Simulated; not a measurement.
Functionals compared on H on the unreconstructed (110) surface of RhAl (top plane Al + Rh), one in a 2x2 cell, started at the site 'top Al', in the program (plane waves, PAW). The structure was relaxed with PBE; the other rows are single points on it, each with its references at the same level. Adsorption energies are per H atom against the clean slab and half an H2 molecule; positive means less stable than these. Symmetry holds the H atom on top of Al, so this need not be its preferred site. Cutoff 420 eV (500 eV for r2SCAN).

Model: 33-atom slab, 6.5 Å thick at the start under the adsorbate (thin: gaps and levels are the slab's own), 5x4x1 mesh, Fermi-Dirac 0.1 eV, dipole correction, 16 atoms held, the rest relaxed; symmetry of the start imposed; no spin, no spin-orbit, no U, no dispersion correction.

```json
[
 {"functional": "PBE", "adsorption energy (eV)": "0.74", "work function of the top face (eV)": "4.95", "change of the work function (eV)": "0.13", "rough cost of the single point": "–"},
 {"functional": "RPBE", "adsorption energy (eV)": "0.81", "work function of the top face (eV)": "4.83", "change of the work function (eV)": "0.14", "rough cost of the single point": "very roughly 3 core-minutes"},
 {"functional": "r2SCAN", "adsorption energy (eV)": "…", "work function of the top face (eV)": "…", "change of the work function (eV)": "…", "rough cost of the single point": "very roughly 5 core-minutes"}
]
```

### Question
What belongs in the gaps?

### Answer

- r2SCAN, adsorption energy (eV): 0.71
- r2SCAN, work function of the top face (eV): 4.99
- r2SCAN, change of the work function (eV): 0.11

The program is a code for electronic structure.
